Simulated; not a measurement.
The reference is KNbO3 in the cubic perovskite structure (space group Pm-3m, No. 221; a = 3.9865 Å).

Level of theory: Kohn–Sham DFT with the PBEsol functional, run with PAW and 420 eV plane waves, no spin-orbit coupling.

One change was made to it. Results:

```csv
quantity,base,after
band gap,1.53 eV,2.14 eV
volume per atom,12.67 Å³,12.66 Å³
```

Which of these changes matches the shifts?
A) O → Se
B) Nb → Ta
C) Nb → Be

B, Nb → Ta. For comparison, the band gap in the other runs: O → Se gives zero; Nb → Be gives zero.

The magnetic state is the one reached from the starting moments; the real material's order can differ, and small cells can't hold many antiferromagnetic ones. With Ta present, leaving out spin-orbit coupling can change the band edges. No phonon test of stability was made. As relaxed here, KNbSe3 and KBeO3 are hypothetical phases, not in the database extracts checked. Spin-polarised in the final run: KBeO3; the other runs are not. Many cubic perovskites are stable only at high temperature; tilts and polar distortions were not tested. KNbSe3 has a high density of states at the Fermi level and may be magnetic at this level. This is not the structure that KNbO3 has at room temperature and ambient pressure.
